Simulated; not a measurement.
Take SnO (space group P4/nmm, No. 129; layered, stacked along the Cartesian z axis; relaxed with 0.1 eV smearing) as the base.

```yaml
crystal:
  lattice:
    - [3.76748, 0.00000, 0.00000]
    - [0.00000, 3.76748, 0.00000]
    - [0.00000, 0.00000, 4.55721]
  atoms:
    - { symbol: Sn, position: [0.50000, 0.00000, 0.25376] }
    - { symbol: Sn, position: [0.00000, 0.50000, 0.74624] }
    - { symbol: O, position: [0.00000, 0.00000, 0.00000] }
    - { symbol: O, position: [0.50000, 0.50000, 0.00000] }
```

Cartesian axes are those of the cell as printed.

The values are results of Kohn–Sham DFT with the PBEsol-D3(BJ) functional, run with PAW and 420 eV plane waves, without spin-orbit coupling, earlier PAW set, not measurements.

Base values:

The shortest interatomic distance comes out as 221.0 pm.

It is then changed as follows: strain tensor (xx, yy, zz, yz, xz, xy) = (−0.84, +0.65, +0.56, +0.40, −0.15, −1.83) %, atoms relaxed at fixed cell.

### Question
What happens to the stress?

### Answer
The stress (xx, yy, zz, yz, xz, xy; compression positive) amounts to (0.3, 0.1, -0.3, -0.3, 0.1, 3.4) GPa.

### Question
What happens to the energy relative to the base?

### Answer
The energy goes up by 6.6 meV/atom.

### Question
How does this affect the largest internal atomic displacement?

### Answer
The largest internal atomic displacement is 0.014 Å.

### Question
Estimate the effect on the shortest interatomic distance.

### Answer
The shortest interatomic distance decreases by 0.5 pm (221.0 pm → 220.5 pm).

Whether these cells are dynamically stable was not tested. The final runs are not spin-polarised.
